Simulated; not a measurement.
Subject: the formation energy of AlMo2C (P6₃/mmc) from the elements. Reaction: C (graphite) + Al (fcc) + 2 Mo (bcc) → AlMo2C (P6₃/mmc). Negative: the products are lower in energy. The value is per atom of the solid.

AlMo2C (P6₃/mmc), 8 atoms in the cell; this is a structure built by hand that this text hasn't matched to a measured one; spin state with PBE: run without spin, k-point mesh 18×18×4 on the run's own vectors.
```yaml
crystal:
  lattice:
    - [2.99017, 0.00000, 0.00000]
    - [-1.49509, 2.58957, 0.00000]
    - [0.00000, 0.00000, 13.40064]
  atoms:
    - { symbol: Al, position: [0.66667, 0.33333, 0.25000] }
    - { symbol: Al, position: [0.33333, 0.66667, 0.75000] }
    - { symbol: Mo, position: [0.66667, 0.33333, 0.90990] }
    - { symbol: Mo, position: [0.33333, 0.66667, 0.09010] }
    - { symbol: Mo, position: [0.33333, 0.66667, 0.40990] }
    - { symbol: Mo, position: [0.66667, 0.33333, 0.59010] }
    - { symbol: C, position: [0.00000, 0.00000, 0.00000] }
    - { symbol: C, position: [0.00000, 0.00000, 0.50000] }
```

C (graphite, P6₃/mmc), 4 atoms in the cell, k-point mesh 18×18×6 on the run's own vectors. Conventional cell: a = b = 2.465 Å, c = 6.742 Å, α = β = 90.00°, γ = 120.00°.

Al (fcc, Fm-3m), 1 atom in the cell, k-point mesh 26×26×26 on the run's own vectors. Conventional cell: a = 3.983 Å, b = 3.983 Å, c = 3.983 Å, α = 90.00°, β = 90.00°, γ = 90.00°.

Mo (bcc, Im-3m), 1 atom in the cell; spin state with PBE: run without spin, k-point mesh 26×26×26 on the run's own vectors. Conventional cell: a = 3.131 Å, b = 3.131 Å, c = 3.131 Å, α = 90.00°, β = 90.00°, γ = 90.00°.

Plane-wave PAW calculations with the program, its default PAW set, cutoff 420 eV, 500 eV for r2SCAN. The structures are at rest with PBE+D3(BJ); other levels are single points on them. Neutral cells; Fermi-Dirac smearing of at most 0.10 eV in the solids, energies taken to zero width. The lattices are those relaxed with PBE+D3(BJ), so at other levels the solids can be strained, which adds to the spread. A dispersion term (D3(BJ), or D4 for r2SCAN) was computed beside these levels and is taken off wherever the name lacks it. Static lattices, no vibrational contributions. The structures are the rest points that the relaxations reached, not proven lowest.

**Question.** What is the computed value (r2SCAN+D4)?

**Answer.** -0.18 eV/atom, for C (graphite) + Al (fcc) + 2 Mo (bcc) → AlMo2C (P6₃/mmc).

**Question.** List the value at the remaining levels and say how far they part.

**Answer.** 
| Functional | value (eV/atom) | less r2SCAN+D4 |
|---|---|---|
| PBE | -0.17 | 0.01 |
| r2SCAN | -0.17 | 0.01 |

The levels span only 0.01 eV/atom, too little to tell them apart.
